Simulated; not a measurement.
Surface energy of the (210) surface of rock-salt TaC in its 1x1 cell (cut with top plane C + Ta, bottom plane C + Ta), outermost plane spacing 1.00 Å in the ideal cut, worked from total energies, which count from the potentials' own zero.

Calculation: PBE (plane waves to 420 eV, PAW).

Model: 22-atom slab, C11Ta11, 10.0 Å thick at the start (thin: gaps and levels are the slab's own), 9x8x1 mesh, Fermi-Dirac 0.1 eV, dipole correction, all atoms relaxed; held to the part of the start's symmetry that mesh and held atoms allow; no spin, no spin-orbit, no U.

| quantity | value |
|---|---|
| slab, C11Ta11 | -112021.4945 eV |
| bulk cell, CTa, on the slab's in-plane mesh | -10184.3807 eV |
| area of one face | 22.395 Å² |

What surface energy follows, as the mean over the slab's two faces?

the slab holds N = 11 bulk cells, so E(slab) − N·E(bulk) = 6.694 eV. Divided by 2A = 44.79 Å² this is 149.4 meV/Å², and with 1 eV/Å² = 16.02 J/m², γ = 2.39 J/m².
